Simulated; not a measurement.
The reference is TiCo in the CsCl type structure (space group Pm-3m, No. 221; a = 2.9858 Å; ferromagnetic).

(Cell as relaxed with PBE.)

Levels (PAW): PBE (420 eV, scalar-relativistic without spin-orbit coupling); PBEsol (420 eV, spin-orbit coupling left out).

Each level relaxes its own structure.

```csv
quantity,PBE,PBEsol
volume per atom,13.31 Å³,___
lattice parameter a,2.986 Å,___
band gap,zero,___
magnetic state,ferromagnetic,___
largest site moment,0.99 μB,___
```

### Question
What does PBEsol give?

### Answer

- volume per atom, PBEsol: 12.71 Å³
- lattice parameter a, PBEsol: 2.941 Å
- band gap, PBEsol: zero
- magnetic state, PBEsol: ferromagnetic
- largest site moment, PBEsol: 0.75 μB

PBE's volume per atom lies 0.60 Å³ above PBEsol's (4.7 %); PBE's lattice parameter a lies 0.045 Å above PBEsol's (1.5 %); PBE's largest site moment lies 0.24 μB above PBEsol's; the two agree on the band gap and magnetic state. Neither level is exact; PBEsol is the comparison here, not a measurement.

The magnetic state is the one reached from the starting moments; the real material's order can differ, and small cells can't hold many antiferromagnetic ones. No phonon test of stability was made.
